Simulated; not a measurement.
System: interstitial O in LiTaO3 (R3c) (charge state -2). Method: PBE, PAW (plane waves to 420 eV).

Settings: 120 host sites, the relaxed PBE lattice, the Γ point alone, smearing 0.01 eV, spin-restricted, no image-charge correction. Energies are static. Spin-orbit coupling is left out. The charge state is imposed; whether it is stable for some Fermi level was not computed. Sites that were not tried may lie lower.

Barriers: single points on a 2×2×2 k-point mesh shifted by half a step along c at the bands' geometries.

A. a concerted move, in which O travels most; the atom moves 0.97 Å along (0.16, 0.20, -0.01) of the unit cell; the moving atom starts with neighbours Li at 1.98, Li at 2.03; O at 2.26, O at 2.50; Ta at 2.00, Ta at 2.09 Å and ends with 2 Li at 1.98; O at 2.24, O at 2.25, O at 2.32, O at 2.54; Ta at 1.99, Ta at 2.03 Å; saddle order not checked.
B. a concerted move, in which O travels most; the atom moves 1.16 Å along (-0.08, 0.09, 0.06) of the unit cell; the moving atom starts with neighbours Li at 1.94, Li at 2.24; O at 2.26, O at 2.27, O at 2.33; 2 Ta at 2.01 Å and ends with Li at 1.98, Li at 2.03; O at 2.26, O at 2.50; Ta at 2.00, Ta at 2.09 Å; saddle order not checked.

Put the candidates in order of forward barrier, lowest first, for PBE, PAW.

A (0.58 eV), B (0.67 eV)
